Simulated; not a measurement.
ZrO2, pressure series

The reference is ZrO₂ (space group P2_1/c, No. 14).

```
ZrO2
1.0
    5.18987     0.00000     0.00000
    0.00000     5.24188     0.00000
   -0.90466     0.00000     5.30184
Zr O
4 8
Direct
  0.27576   0.04379   0.21002
  0.72424   0.54379   0.28998
  0.72424   0.95621   0.78998
  0.27576   0.45621   0.71002
  0.06497   0.32630   0.35005
  0.93503   0.82630   0.14995
  0.93503   0.67370   0.64995
  0.06497   0.17370   0.85005
  0.45100   0.75674   0.47552
  0.54900   0.25674   0.02448
  0.54900   0.24326   0.52448
  0.45100   0.74326   0.97552
```

Cell and atoms are relaxed at each pressure.

Calculations: DFT with PBE, PAW potentials and a 420 eV plane-wave cutoff, no spin-orbit coupling.

Candidates:
(a) pressure 30 GPa
(b) pressure 3 GPa
(c) pressure −1 GPa
(d) pressure 50 GPa
(e) pressure 15 GPa

For the base:

```
Item        Value
--------  -------
Band gap  3.65 eV
```

Task: Order them by band gap, highest first.

Result: (e) pressure 15 GPa (4.23 eV), (c) pressure −1 GPa (3.65 eV), (b) pressure 3 GPa (3.63 eV), (a) pressure 30 GPa (3.38 eV), (d) pressure 50 GPa (3.07 eV)

Load acts through the strain it causes; cell and atoms are relaxed under it. Whether these cells are dynamically stable was not tested. No other phases were tried under pressure.
